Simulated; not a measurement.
Base system: BaZrO$_{3}$ in the cubic perovskite structure (space group Pm-3m, No. 221; a = 4.227 Å). Axes: x, y, z lie along the cube axes.

Method: DFT with PBE, PAW potentials and a 420 eV plane-wave cutoff, scalar-relativistic without spin-orbit coupling.

For the base:

- Pressure = 0.01 GPa

Now apply this change: tensile biaxial strain of 2.50 % in the plane normal to [111], as in epitaxy on a mismatched substrate; the out-of-plane cell vector and the atoms relax.

Q: What happens to the pressure and ratio −ε⊥/ε∥?

A: The pressure (mean of the normal stresses, compression positive) decreases by 4.51 GPa (0.01 GPa → -4.50 GPa); the ratio −ε⊥/ε∥ comes out as 0.67.

No phonon test of stability was made.
